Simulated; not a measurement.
Step 4 of the relaxation of W on the Zr site in monoclinic ZrO2, charge +2: positions (Å) and forces (eV/Å). The numbers are results of PBE, PAW (plane waves to 420 eV), not measurements. 2×2×2 shifted k-points, no spin polarisation. The relaxation began from host sites, with small random moves.

```
96
Lattice="10.3787 0.0000 -0.0063 0.0000 10.4835 0.0000 -1.8006 0.0000 10.6059" Properties=species:S:1:pos:R:3:forces:R:3 pbc="T T T"
W      1.2148     0.2626     1.1206    0.1400   -0.1625   -0.2514
Zr     0.8053     2.4235     3.8218    0.0069   -0.0025   -0.0166
Zr     3.5137     2.8826     1.5726    0.0352    0.0323   -0.0842
Zr     3.0348     5.0461     4.1950    0.1183    0.0025   -0.0818
O     -0.4252     0.9337     4.5095    0.0025    0.0187   -0.0262
O      0.0909     1.5633     1.7803   -0.1604    0.2095    0.1293
O      1.4557     3.8917     5.1842    0.0039   -0.0180   -0.0373
O      1.9108     3.9979     2.5357   -0.0167   -0.0363    0.0284
O      2.3231     1.2874     2.7695   -0.0317    0.0008    0.0117
O      2.7080     1.2643     0.2661   -0.0180    0.0163   -0.0019
O      4.2572     3.5355     3.4474   -0.0024    0.0279    0.0485
O      4.7264     4.3419     0.7987   -0.0105    0.0050   -0.0012
Zr     0.3338     0.2184     6.4238    0.0623   -0.0212    0.0011
Zr    -0.1051     2.4110     9.0567    0.0707    0.0559    0.1063
Zr     2.6165     2.8558     6.8450    0.0333   -0.0349    0.2016
Zr     2.1547     5.0188     9.4877    0.0290   -0.0093    0.0611
O     -1.2590     0.8400     9.8808    0.0472    0.0498    0.0870
O     -0.8874     1.6705     7.1984   -0.0374   -0.0399   -0.0761
O      0.5973     3.8574    10.4832   -0.0362    0.0028   -0.0098
O      1.0113     3.9541     7.8302   -0.0242   -0.0008   -0.0030
O      1.4754     1.2790     8.1437   -0.0230    0.0008   -0.0656
O      1.9290     1.3446     5.4599   -0.0425    0.0104   -0.0530
O      3.3847     3.5465     8.7444   -0.0246   -0.0106   -0.0656
O      3.8126     4.3348     6.0820    0.0132    0.0082   -0.0079
Zr     1.2354     5.4830     1.1103    0.0413   -0.0226   -0.0738
Zr     0.7477     7.6132     3.7846   -0.0873   -0.0057   -0.1210
Zr     3.4894     8.1098     1.5138    0.1170   -0.0813   -0.1518
Zr     3.0515    10.2819     4.2072   -0.0351   -0.0643   -0.0373
O     -0.4414     6.1504     4.5087    0.0198    0.0081   -0.0103
O      0.0016     6.9522     1.8439   -0.0064    0.0174    0.0588
O      1.4687     9.1288     5.1186    0.0120    0.0116    0.0532
O      1.8325     9.3828     2.3838    0.0271   -0.0239   -0.0017
O      2.3462     6.5871     2.7786    0.0123   -0.0591    0.0457
O      2.8189     6.6011     0.1222   -0.0279    0.0392    0.0076
O      4.1870     8.7759     3.4158    0.0186    0.0532    0.0918
O      4.7333     9.5631     0.7711   -0.0135   -0.0343   -0.0135
Zr     0.3407     5.4571     6.4329   -0.1217    0.0787    0.0678
Zr    -0.1230     7.6413     9.0594    0.1116   -0.1293    0.0173
Zr     2.6010     8.0732     6.8237    0.0589    0.0337    0.0697
Zr     2.1707    10.2259     9.4756    0.0818    0.0489    0.0412
O     -1.3296     6.1466     9.8142   -0.0102    0.0102   -0.0384
O     -0.8883     6.9382     7.1659   -0.0064   -0.0200   -0.0429
O      0.5240     9.1970    10.4848   -0.0167   -0.1295   -0.0860
O      1.0270     9.1949     7.8035   -0.0341    0.0128    0.0232
O      1.4722     6.5129     8.0843   -0.0157    0.0125   -0.0316
O      1.9101     6.5677     5.4382    0.0034    0.0100   -0.0129
O      3.3873     8.7817     8.7396    0.0184   -0.0515   -0.0724
O      3.8139     9.5694     6.0832   -0.0094   -0.0042    0.0220
Zr     6.4326     0.2414     1.1109   -0.0152    0.0298   -0.0847
Zr     5.9735     2.3863     3.7698    0.0904    0.1004   -0.0926
Zr     8.6381     2.8772     1.5121   -0.0993    0.0130   -0.1583
Zr     8.2291     5.0069     4.1726    0.0327   -0.0696   -0.0062
O      4.7502     0.9207     4.5123   -0.0356   -0.0025    0.0014
O      5.2018     1.7021     1.8638   -0.0205    0.0437    0.0666
O      6.6501     3.8955     5.1536    0.0191   -0.0101   -0.0147
O      7.1190     3.9925     2.5031   -0.0679   -0.0389    0.0574
O      7.5847     1.2991     2.7613   -0.0589   -0.0427    0.0754
O      8.0400     1.3433     0.1251    0.0510   -0.0216   -0.0618
O      9.4724     3.4975     3.3753    0.0811    0.0516    0.1411
O      9.9410     4.2739     0.7699    0.0179    0.0152   -0.0030
Zr     5.5288     0.2181     6.4083    0.0134   -0.0055    0.1109
Zr     5.0845     2.3965     9.0524   -0.0349   -0.0632    0.1296
Zr     7.7938     2.8347     6.8237   -0.0882    0.0970    0.0007
Zr     7.3406     5.0108     9.4797    0.0265   -0.0834   -0.0083
O      3.8487     0.9295     9.8262    0.0503    0.0232   -0.0262
O      4.3202     1.7063     7.1644   -0.0179   -0.0151   -0.0360
O      5.7591     3.8973    10.4792   -0.0393    0.0060   -0.0270
O      6.2176     3.9510     7.8132    0.0038    0.0173   -0.0116
O      6.6782     1.2539     8.0779    0.0473    0.0016    0.0044
O      7.1092     1.3375     5.4192    0.0299    0.0061    0.0042
O      8.5675     3.5105     8.7340   -0.0223    0.0288   -0.0065
O      9.0188     4.2946     6.0520    0.0350   -0.0092    0.0277
Zr     6.4256     5.4973     1.0947   -0.1223   -0.0037   -0.0162
Zr     5.9604     7.6501     3.7547   -0.0673   -0.0023   -0.1369
Zr     8.6702     8.0694     1.5508    0.0304    0.0110    0.0004
Zr     8.2366    10.2672     4.1811   -0.0339   -0.0165   -0.0586
O      4.7494     6.1707     4.5002   -0.0234   -0.0110   -0.0104
O      5.1949     6.9771     1.8381    0.0371    0.0050    0.0531
O      6.6418     9.1368     5.1575    0.0003    0.0243   -0.0010
O      7.0889     9.2243     2.5116    0.0261   -0.0034    0.0337
O      7.5680     6.5557     2.7509   -0.0105   -0.0440    0.0653
O      8.0248     6.5794     0.1129    0.0291    0.0350   -0.0091
O      9.4540     8.7906     3.4032    0.0004    0.0302    0.0721
O     10.0862     9.6162     0.8049   -0.0455    0.0151    0.0821
Zr     5.5347     5.4630     6.4028    0.0135   -0.0075    0.0354
Zr     5.1008     7.6269     9.0470   -0.0501   -0.0338    0.0683
Zr     7.7827     8.0810     6.8110    0.0276   -0.0807    0.0544
Zr     7.3413    10.2504     9.4456   -0.1078    0.1251    0.1030
O      3.8640     6.1633     9.8023    0.0168    0.0148    0.0036
O      4.3146     6.9442     7.1611   -0.0077    0.0035   -0.0464
O      5.8644     9.1405    10.4930   -0.0399   -0.0015   -0.0283
O      6.2028     9.1953     7.8144    0.0000    0.0281   -0.0365
O      6.6696     6.5040     8.0636    0.0259    0.0334   -0.0174
O      7.1187     6.5785     5.3982   -0.0126    0.0044    0.0141
O      8.5542     8.7812     8.7322    0.0336   -0.0260   -0.0270
O      9.0157     9.5541     6.0639    0.0097    0.0136    0.0225
```

The cell's energy here lies 0.024 eV above the relaxed end, reached after 7 steps.
